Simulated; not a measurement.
Carrier properties of GaN under load (space group F-43m)

Given:

```yaml
crystal:
  lattice:
    - [0.00000, 2.21999, 2.21999]
    - [2.21999, 0.00000, 2.21999]
    - [2.21999, 2.21999, 0.00000]
  atoms:
    - { symbol: Ga, position: [0.00000, 0.00000, 0.00000] }
    - { symbol: N, position: [0.25000, 0.25000, 0.25000] }
```

Level of theory: PBE with spin-orbit coupling, rigid bands (plane waves, PAW). Condition of this run: hydrostatic pressure of 8 GPa (compression positive) (the target of the relaxation). How the cell was made: cell and atoms relaxed with PBEsol, then loaded as said.

The band gap is 2.00 eV and the electron conductivity mass (300 K, dilute) comes out as 0.189 mₑ. The hole conductivity mass (300 K, dilute) comes out as 0.96 mₑ and the effective density of states N_c (300 K) comes out as 2.1e18 cm⁻³. The effective density of states N_v (300 K) is 1.1e20 cm⁻³ and the density-of-states mass, electrons is 0.189 mₑ. The density-of-states mass, holes is 2.7 mₑ and the Seebeck coefficient, n-type 1e19 cm⁻³, 300 K is -109 μV/K. The best n-type power factor at 300 K for τ = 10 fs (best axis; densities from 1e16 to 1e21 cm⁻³ tried, whether or not they can be reached) is 1.68 μW/(cm·K²) at 1e19 cm⁻³. The Seebeck coefficient, p-type 1e19 cm⁻³, 300 K comes out as 434 μV/K and the best p-type power factor at 300 K for τ = 10 fs (best axis; densities from 1e16 to 1e21 cm⁻³ tried, whether or not they can be reached) is 21 μW/(cm·K²) at 3e20 cm⁻³.

Rigid bands; masses and Seebeck coefficients take one relaxation time τ for all states and one kind of carrier; polarons and phonon drag are left out. Geometry: cell and atoms relaxed with PBEsol.

GaN under load (space group F-43m) is not the form stable at room temperature and pressure; it is a metastable, high-pressure, high- or low-temperature or hypothetical form.
